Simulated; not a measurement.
Cell and atoms of amorphous Si24O53Nb2:

```
CELL_PARAMETERS angstrom
     10.05705    -0.30399    -0.03391
     -0.30399    10.77765    -0.08048
     -0.03391    -0.08048    10.92047
ATOMIC_POSITIONS crystal
  Si 0.46255 0.35603 0.19354
  Si 0.85453 0.72397 0.40633
  Si 0.89567 0.95046 0.56172
  Si 0.48904 0.39864 0.53503
  Si 0.44885 0.91187 0.57981
  Si 0.99994 0.30040 0.92577
  Si 0.30240 0.32936 0.96537
  Si 0.18417 0.98411 0.46660
  Si 0.33458 0.05184 0.02761
  Si 0.88986 0.04597 0.04624
  Si 0.96595 0.33723 0.41577
  Si 0.26375 0.26319 0.40632
  Si 0.19562 0.66816 0.11310
  Si 0.34864 0.85599 0.83527
  Si 0.57033 0.67465 0.45766
  Si 0.11887 0.94085 0.18916
  Si 0.79351 0.48131 0.87964
  Si 0.14359 0.64907 0.83152
  Si 0.49861 0.63123 0.19657
  Si 0.60554 0.11300 0.15340
  Si 0.99242 0.42444 0.69839
  Si 0.55660 0.70940 0.93372
  Si 0.51566 0.45147 0.81341
  Si 0.97502 0.58344 0.29361
  O  0.09455 0.58171 0.19689
  O  0.74111 0.08166 0.08279
  O  0.86049 0.87214 0.43391
  O  0.36874 0.38973 0.84395
  O  0.36233 0.28438 0.28931
  O  0.27699 0.96233 0.91495
  O  0.33322 0.34757 0.51818
  O  0.05506 0.99206 0.55749
  O  0.51873 0.78291 0.54683
  O  0.37347 0.40157 0.08064
  O  0.78744 0.62786 0.91218
  O  0.48237 0.03079 0.08759
  O  0.54650 0.71640 0.31574
  O  0.84253 0.23280 0.40898
  O  0.88975 0.93297 0.94448
  O  0.42612 0.79101 0.94561
  O  0.29722 0.90017 0.52397
  O  0.52985 0.48946 0.23917
  O  0.13428 0.92377 0.33544
  O  0.34226 0.65680 0.17284
  O  0.64496 0.40922 0.89152
  O  0.53586 0.03360 0.52878
  O  0.49680 0.53946 0.48339
  O  0.51372 0.60083 0.83228
  O  0.84746 0.47401 0.73709
  O  0.79695 0.06389 0.56753
  O  0.43871 0.92282 0.72902
  O  0.57544 0.26066 0.15244
  O  0.63156 0.07891 0.29861
  O  0.01136 0.72682 0.84151
  O  0.58362 0.66480 0.07368
  O  0.00921 0.29558 0.77552
  O  0.66090 0.81132 0.87075
  O  0.96179 0.16534 0.98138
  O  0.99166 0.39495 0.55367
  O  0.25805 0.11985 0.44755
  O  0.92409 0.44092 0.31786
  O  0.99691 0.65576 0.43095
  O  0.25192 0.74719 0.76925
  O  0.18922 0.61628 0.97140
  O  0.54074 0.40837 0.67428
  O  0.58632 0.29419 0.47399
  O  0.97253 0.99476 0.16212
  O  0.11233 0.52681 0.74327
  O  0.14536 0.34473 0.97914
  O  0.34117 0.18687 0.96651
  O  0.11182 0.29371 0.37196
  O  0.85137 0.67517 0.25991
  O  0.89442 0.40400 0.96530
  O  0.22957 0.04436 0.14023
  O  0.86212 0.86112 0.68017
  O  0.72951 0.66170 0.48228
  O  0.14290 0.80890 0.12018
  Nb 0.84551 0.79812 0.84116
  Nb 0.67512 0.14283 0.45647
```

Methods: PBE, scalar-relativistic without spin-orbit coupling; r2SCAN, scalar-relativistic without spin-orbit coupling; HSE06, scalar-relativistic without spin-orbit coupling. Neutral PBE cell, which sets geometry, pressure and energy: sampling: a 2×2×2 Γ-centred mesh; Fermi-Dirac width 0.02 eV; no spin polarisation. Exact exchange is cut at the faces of this 10 Å cell, which leaves hybrid gaps a finite-size error.

A CHGNet melt-quench gave the starting glass, which DFT then relaxed. O atoms were pushed apart under 1.9 Å during the dynamics, to hinder bonds among them. The hot cell started wider than the set density and was brought back towards it in steps. It is the lowest in DFT energy of 2 quenches. It is a model cell: composition and starting density were chosen by hand, and all elements were melted together. No dispersion term was used. Its density started from a set value of 2.40 and ended at 2.40 g/cm³. The simulated quench (nominally 320 K/ps over its main leg) is rapid and tends to freeze in more defects than a deposited or slowly cooled glass has. Values belong to this one cell and scatter from quench to quench. The volume was held where the preparation left it and the shape relaxed.

Give the pressure, the energy against reference phases and the spacing of the highest filled and lowest empty levels.


| Property | Value |
|---|---|
| Pressure on a 2×2×2 Γ-centred mesh | 0.86 GPa |
| Largest force and stress component on that mesh (the relaxation ran on the zone centre alone) | 0.04 eV/Å and 0.9 GPa |
| Energy relative to alpha cristobalite + Nb2O5 (C2/m) (lowest mix at this level among the phases computed, not always the ambient ones) | 0.080 eV/atom |
| Gap between localised states on a 2×2×2 Γ-centred mesh (PBE) | 3.69 eV |
| Gap between localised states at the zone centre (PBE) | 3.69 eV |
| Gap between localised states at the zone centre (r2SCAN) | 4.11 eV |
| Gap between localised states at the zone centre (HSE06) | 5.29 eV |
| Distance between the nearest levels spread over more than a fifth of the atoms or a third of the atoms of their main element (six at least) (PBE, zone centre) | 5.65 eV |

At PBE and the zone centre, how localised are the states just below and above the Fermi level (participation number: the atoms over which a state spreads)?

The highest filled state is spread over 5.6 atoms' worth, largest on O35, with weights by element (charge in smoothed Voronoi cells) O 0.96, Si 0.03, Nb 0.01. The lowest empty state is spread over 2.4 atoms' worth, largest on Nb79, with weights by element (charge in smoothed Voronoi cells) Nb 0.62, O 0.34, Si 0.04.

At PBE the levels at both edges of the gap are localised (band-tail or defect states), and the nearest spread-out levels lie 5.7 eV apart at the zone centre.

Bonds are counted up to Si-Si 2.60 Å, Si-O 1.90 Å, Si-Nb 2.78 Å, O-O 1.58 Å, O-Nb 2.53 Å, Nb-Nb 3.12 Å. Two cations that share two anions don't count as bonded, nor two that share one unless they lie closer than Si-Si 2.38 Å, Si-Nb 2.71 Å, Nb-Nb 3.04 Å.

Added carriers, by PBE, scalar-relativistic without spin-orbit coupling on the zone centre alone. Charged cells keep the cell fixed and stand in a uniform background, with no image correction, at a width of 0.01 eV; where the count is odd the moment is locked at 1 μB, unless the neutral cell bore moments. Each starts from the undistorted neutral geometry alone. PBE's self-interaction favours spread-out carriers, so it can miss traps that a hybrid finds.

What happens at PBE when the cell takes an extra electron and the atoms relax?

Relaxation lowers the charged cell by 0.38 eV. The largest moves are O38 0.18 Å, O66 0.18 Å, O71 0.14 Å, O53 0.13 Å. The level that holds the added charge spreads over 2.6 atoms' worth, most on Nb79 (weight 0.61): a localised (trapped) carrier, which neighbours of that atom can share. No bond crosses its cut-off with a change of over 0.15 Å (metal-metal contacts aside). Made neutral again at that geometry, the cell lies +0.49 eV from the neutral start.

What happens at PBE when the cell takes a hole and the atoms relax?

Relaxation lowers the charged cell by 0.18 eV. The largest moves are O35 0.17 Å, O57 0.14 Å, O75 0.12 Å, Si22 0.11 Å. The level that was emptied spreads over 7.7 atoms' worth, most on O35 (weight 0.29): a partly localised carrier. No bond crosses its cut-off with a change of over 0.15 Å (metal-metal contacts aside). Made neutral again at that geometry, the cell lies +0.32 eV from the neutral start.
